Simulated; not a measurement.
## Band edges of LaAlO₃ (Pm-3m) under uniaxial stress along [001]

Cell and atoms are relaxed with PBEsol to each stress (compression positive); bands and masses by PBEsol with spin-orbit coupling, rigid bands (plane waves, PAW). Strains are changes of length against the unloaded cell.

AlLaO$_{3}$ has the cubic space group Pm-3m (No. 221), the cubic perovskite structure, Pearson symbol cP5. Conventional cell: a = 3.772 Å, b = 3.772 Å, c = 3.772 Å, α = 90.00°, β = 90.00°, γ = 90.00°. La on 1b is coordinated by 12 O at 2.667 Å (cuboctahedral). Al on 1a sees 6 O at 1.886 Å (octahedral). O on 3d sees 2 Al at 1.886 Å and 4 La at 2.667 Å (octahedral). (Neighbours: up to the widest gap in distance over summed covalent radii, below 1.35, at either atom; cation-cation and far metal-metal contacts left out.)

```json
[
 {"stress (GPa)": "-2.00", "strain [001] (%)": "0.70", "strain [100] (%)": "-0.19", "gap (eV)": "3.325", "mₑ* [001]": "0.48", "mₑ* [100]": "0.61", "mₕ* [001]": "9.3", "mₕ* [100]": "0.99"},
 {"stress (GPa)": "-1.00", "strain [001] (%)": "0.35", "strain [100] (%)": "-0.09", "gap (eV)": "3.386", "mₑ* [001]": "0.49", "mₑ* [100]": "0.61", "mₕ* [001]": "3.1", "mₕ* [100]": "1.20"},
 {"stress (GPa)": "0", "strain [001] (%)": "0", "strain [100] (%)": "0", "gap (eV)": "3.439", "mₑ* [001]": "0.57", "mₑ* [100]": "0.57", "mₕ* [001]": "1.57", "mₕ* [100]": "1.57"},
 {"stress (GPa)": "1.00", "strain [001] (%)": "-0.34", "strain [100] (%)": "0.09", "gap (eV)": "3.400", "mₑ* [001]": "0.65", "mₑ* [100]": "0.53", "mₕ* [001]": "1.14", "mₕ* [100]": "1.86"}
]
```

[001] is the direction of the load; [010] strains as [100]. Masses are conductivity masses at 300 K in electron masses.

### Question
From the two loads next to zero, find the Young modulus and the ratio of transverse to axial strain.

### Answer
Between -1.00 and 1.00 GPa the strain along [001] changes by -0.69 % and that along [100] by 0.18 %. The modulus is 2.00/0.0069 = 290 GPa and the ratio of the strains 0.26 (PBEsol, atoms relaxed). Along [001] C₁₁ = E(1 − ν)/((1 + ν)(1 − 2ν)) and C₁₂ = C₁₁ν/(1 − ν), which gives C₁₁ ≈ 360 GPa and C₁₂ ≈ 125 GPa.

### Question
How fast does the gap move on either side of zero load?

### Answer
Under tension, (3.386 − 3.439) eV over -1.00 GPa = 53 meV/GPa, or about -15 eV per unit strain; under compression, (3.400 − 3.439) eV over 1.00 GPa = -39 meV/GPa, or about 11 eV per unit strain. The two slopes part by 92 meV/GPa; gaps are resolved to about 0.01 eV, which allows 20 meV/GPa, so they differ, even in sign: the gap has a turning point near zero load.

### Question
Take the carrier density and the relaxation time as fixed, so that ρ ∝ m*. What gauge factor (Δρ/ρ)/ε follows for current along [001] at the loads next to zero?

### Answer
electrons at -1.00 GPa: (0.49/0.57 − 1)/0.0035 ≈ -40; holes at -1.00 GPa: (3.1/1.57 − 1)/0.0035 ≈ 280; electrons at 1.00 GPa: (0.65/0.57 − 1)/-0.0034 ≈ -41; holes at 1.00 GPa: (1.14/1.57 − 1)/-0.0034 ≈ 81. These are means over a finite load; the small-strain gauge factor differs, most where the load has already emptied the upper valleys or bands. Carriers and loads whose mass moves by under 12 % aren't resolved and aren't listed. The change of shape, which adds a term of order 1 to 2, and that of the scattering between valleys or bands are left out.

Masses are those of dilute carriers in rigid bands with one relaxation time, without polarons. Third decimals of gaps are kept for the arithmetic. Every relaxation keeps the starting phase (space group P4/mmm under this load), so a transition, a distortion that breaks the symmetry or fracture can't show.

LaAlO3 (Pm-3m): a high-temperature phase held by its symmetry.
